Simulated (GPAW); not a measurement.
GPAW run on LuP (I4mm, 2 atoms in the cell): self-consistent single point.

Method of the run: LDA (Perdew-Wang 92), GPAW PAW datasets LDA (gpaw-data 1.0.1) (plane waves; GPAW 25.7.0).

```yaml
crystal:
  lattice:
    - [0.00000, 2.74805, 2.74805]
    - [2.74805, 0.00000, 2.74805]
    - [2.74805, 2.74805, 0.00000]
  atoms:
    - { symbol: Lu, position: [0.00910, 0.00910, 0.99090] }
    - { symbol: P, position: [0.50000, 0.50000, 0.50000] }
```

Reference input (self-consistent single point, DFT LDA (Perdew-Wang 92), plane waves, GPAW PAW datasets LDA (gpaw-data 1.0.1)): mode = pw; ecut = 850 eV; xc = LDA; kpts = 5 5 5; mesh shift (steps) = 0 0 0; occupations.name = fermi-dirac; occupations.width = 0.1 eV; nbands = -8; convergence.density = 1e-05 e/electron; convergence.energy = 1e-05 eV/electron; symmetry.symmorphic = false; symmetry.tolerance = 0.0005. This run's input differs from it in these lines:

```diff
@@ -14,4 +14,4 @@
             xc='LDA',
-            kpts=(5, 5, 5),
-            occupations={'name': 'fermi-dirac', 'width': 0.1},
+            kpts=(7, 7, 7),
+            occupations={'name': 'improved-tetrahedron-method'},
             nbands=-8,
```

Output (repeated stretches shortened):

```
     iter     time        total  log10-change:
                         energy   eigst   dens
iter:   1 --:--:--   -14.427683
iter:   2 --:--:--   -14.299804   -1.72  -1.33
iter:   3 --:--:--   -13.906756   -1.40  -1.37
iter:   4 --:--:--   -13.889802   -3.41  -1.76
iter:   5 --:--:--   -13.929576   -2.00  -1.76
iter:   6 --:--:--   -13.913589   -3.80  -2.37
iter:   7 --:--:--   -13.897772   -3.32  -2.54
iter:   8 --:--:--   -13.885709   -2.86  -2.59
iter:   9 --:--:--   -13.885724   -4.47  -3.36
iter:  10 --:--:--   -13.885685c  -5.64  -3.39
iter:  11 --:--:--   -13.885611c  -5.72  -3.41
iter:  12 --:--:--   -13.885621c  -4.97  -3.45
iter:  13 --:--:--   -13.885620c  -6.68  -3.60
iter:  14 --:--:--   -13.885566c  -5.05  -3.63
iter:  15 --:--:--   -13.885566c  -7.11  -4.34
iter:  16 --:--:--   -13.885562c  -8.47c -4.45
iter:  17 --:--:--   -13.885561c  -7.80c -4.53
iter:  18 --:--:--   -13.885564c  -7.91c -4.56
iter:  19 --:--:--   -13.885566c  -7.21  -4.74
iter:  20 --:--:--   -13.885566c  -8.89c -4.84
iter:  21 --:--:--   -13.885567c  -7.72c -4.87
iter:  22 --:--:--   -13.885567c  -8.45c -5.32c
Converged after 22 iterations.

Dipole moment: (0.000000, 0.000000, -1.430799) |e|*Ang

Energy contributions relative to reference atoms: (reference = -405319.764882)

Kinetic:         +5.301223
Potential:       -4.983841
External:        +0.000000
XC:             -14.088856
Entropy (-ST):   +0.000000
Local:           -0.114093
SIC:             +0.000000
--------------------------
Free energy:    -13.885567
Extrapolated:   -13.885567

Showing only first 2 kpts
 Kpt  Band  Eigenvalues  Occupancy
  0    13      8.79919   -0.02964
  0    14      8.80664   -0.10271
  0    15      9.68867    0.00000
  0    16      9.72948    0.00000

  1    13      7.99221    1.93926
  1    14      8.01225    1.93142
  1    15      9.14416    0.00000
  1    16     10.74740    0.00000

Fermi level: 8.16672

No gap
No difference between direct/indirect transitions
Energy (eV): -13.885567

Forces in eV/Ang:
  0 Lu    0.00000    0.00000   -0.21390
  1 P     0.00000   -0.00000    0.21411

Stress tensor:
     0.029073     0.000000     0.000000
     0.000000     0.029073     0.000000
     0.000000     0.000000     0.027653
Stress (GPa, Voigt): [4.6581 4.6581 4.4305 0.     0.     0.    ]
```

The run converged in 22 iterations. GPAW prints stress with tension positive. Against the reference run the free energy goes down by 2.0 meV/atom, the pressure goes from -4.88 to -4.58 GPa and the largest force goes from 0.276 to 0.214 eV/Å.

The starting cell comes from a database of computed structures (which also holds hypothetical and non-ambient phases and stackings), without a prior relaxation at this level. Its lattice was rescaled by up to half a per cent. One atom was moved a little off its site on purpose. With a pressure of about -5 GPa the cell is away from its equilibrium volume at this level. The run gives no clean gap (levels at the Fermi energy touch, overlap or are partly filled with tetrahedron occupations on this mesh), which alone does not show that the compound is a metal.

Cost on one core of a shared machine: roughly 80 s.
